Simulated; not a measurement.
Reference: layered BN (P6_3/mmc, stacked with boron over boron, unlike ordinary h-BN with boron over nitrogen), PBEsol+D3BJ, rigid bands (plane waves, PAW, scalar-relativistic); axes and stresses refer to this cell.

```xyz
4
Lattice="2.4993 0.0000 0.0000 -1.2497 2.1645 0.0000 0.0000 0.0000 6.4527" Properties=species:S:1:pos:R:3 pbc="T T T"
B      0.0000     0.0000     4.8396
B      0.0000     0.0000     1.6132
N      1.2497     0.7215     1.6132
N      0.0000     1.4430     4.8396
```

The hole conductivity mass is 1.20 mₑ and the Seebeck coefficient, n-type 1e19 cm⁻³ is -274 μV/K. The electron conductivity mass comes out as 0.51 mₑ.

Task: Change: functional PBE+D3BJ, cell relaxed with it. What happens to hole conductivity mass, Seebeck coefficient, n-type 1e19 cm⁻³, electron conductivity mass?

Result: hole conductivity mass goes up to 1.25 mₑ; Seebeck coefficient, n-type 1e19 cm⁻³ increases in size to -288 μV/K; electron conductivity mass grows to 0.58 mₑ.

Masses are for dilute carriers at 300 K, harmonic means over directions unless an axis is named. Seebeck coefficients are for the stated density at 300 K, with one relaxation time for all states and whether or not that doping can be reached. Spin-orbit coupling is left out unless a row names it. 

PBEsol with a dispersion correction tends to overbind, so the cell can be several per cent short, in bad cases over ten, which usually narrows a gap: BN (P6_3/mmc).
